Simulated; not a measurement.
wurtzite ZnS, (11-20) cell, strained to CdO (ZnS held in this type, which need not be the stable form; held in plane at the PBE lattice of wurtzite CdO, a hypothetical form, as CdO is rocksalt in nature): strain -4.55 and -8.07 % in plane, +6.40 % along the normal after relaxing.

```yaml
crystal:
  lattice:
    - [6.35655, 0.00000, 0.00000]
    - [0.00000, 5.79656, 0.00000]
    - [0.00000, 0.00000, 4.09127]
  atoms:
    - { symbol: Zn, position: [0.99094, 0.99108, 0.00000] }
    - { symbol: S, position: [0.02477, 0.38492, 0.00000] }
    - { symbol: Zn, position: [0.67573, 0.49108, 0.00000] }
    - { symbol: S, position: [0.64190, 0.88492, 0.00000] }
    - { symbol: Zn, position: [0.49094, 0.99108, 0.50000] }
    - { symbol: S, position: [0.52477, 0.38492, 0.50000] }
    - { symbol: Zn, position: [0.17573, 0.49108, 0.50000] }
    - { symbol: S, position: [0.14190, 0.88492, 0.50000] }
```

Levels used, each named beside its values: PBE (plane waves to 420 eV, PAW); r2SCAN (plane waves to 500 eV, PAW); HSE06 (plane waves to 420 eV, PAW). Geometries and values that name no level are of the first. Spin–orbit coupling is left out; PBE gaps are too small against experiment. Its k-point mesh 5×5×8, Fermi–Dirac width 0.01 eV. HSE06 ran on meshes of its own (3×4×5); its edges and gaps are taken over the mesh and over extra points off it, mostly where PBE has its edges.

All levels ran on one geometry.

| level | mesh | gap (eV) | valence edge over the mean potential (eV) | conduction edge (eV) |
|---|---|---|---|---|
| PBE | 5×5×8 | 2.04 | 2.97 | 5.01 |
| r2SCAN | 5×5×8 | 2.49 | 2.71 | 5.20 |
| HSE06 | 3×4×5 | 3.23 | 2.26 | 5.49 |
